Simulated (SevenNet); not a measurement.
# Antifluorite K2O

Method: the machine-learned potential SevenNet-0 (trained on PBE and PBE+U data).

Cell (relaxed at this level):

Space group Fm-3m (No. 225); a = b = c = 6.4702 Å, α = β = γ = 90.00°

```json
[
 {"atom": "K", "site": "8c", "symmetry": "-43m", "x": "0.2500", "y": "0.2500", "z": "0.2500"},
 {"atom": "O", "site": "4a", "symmetry": "m-3m", "x": "0.0000", "y": "0.0000", "z": "0.0000"}
]
```
(The calculation used a cell of 3 atoms; values per cell refer to that cell.)

| Property | Result |
|---|---|
| lattice constant a | 6.470 Å |
| volume per atom | 22.57 Å³/atom |

Measured, for comparison: lattice constant a 6.440 Å, equilibrium volume per atom 22.26 Å³/atom (temperature not stated, not corrected to a static lattice; as tabulated in Syrotyuk et al. (2015), arXiv:1510.06546). Computed (rounded) less measured: lattice constant a +0.5 %, equilibrium volume per atom +1.4 %.

A machine-learned potential is trained on density-functional data: it inherits that level's misses and adds fitting errors of its own.
